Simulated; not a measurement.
Functionals compared on the (11-20) surface of alpha Ga2O3 (a metastable polymorph) in its 1x1 cell (cut with top plane 3 O, bottom plane 3 O), outermost plane spacing 0.23 Å in the ideal cut, in the program (plane waves, PAW). The structure was relaxed with PBE; the other rows are single points on it, each with its references at the same level. Cutoff 420 eV (500 eV for r2SCAN). Ionisation potential less electron affinity is the bulk band gap; PBE's edges come from a band calculation, the others move with the bulk's levels on the slab's mesh.

Slab: 50 atoms, Ga20O30, 12.1 Å thick at the start; k 5x4x1, smearing 0.025 eV, dipole-corrected; all atoms relaxed; start symmetry kept, larger cells not searched; no spin, no spin-orbit, no U. These notes are the PBE run's.

```csv
functional,surface energy (J/m²),ionisation potential (eV),electron affinity (eV),gap of the slab on its k-mesh (eV),highest filled level below the top vacuum level (eV),rough cost of the single point
PBE,1.30,8.17,5.77,1.39,7.15,–
LDA,?,?,?,?,?,roughly 8 core-minutes
PBEsol,1.55,8.22,5.89,1.35,7.21,around 7 core-minutes (rough)
RPBE,1.05,8.03,5.55,1.47,7.01,around 8 core-minutes (rough)
r2SCAN,1.70,8.60,5.52,1.93,7.51,very roughly 14 core-minutes
```

Question: What belongs in the gaps?

Answer: 
- LDA, surface energy (J/m²): 1.79
- LDA, ionisation potential (eV): 8.53
- LDA, electron affinity (eV): 6.21
- LDA, gap of the slab on its k-mesh (eV): 1.31
- LDA, highest filled level below the top vacuum level (eV): 7.51

The program is an electronic-structure code.
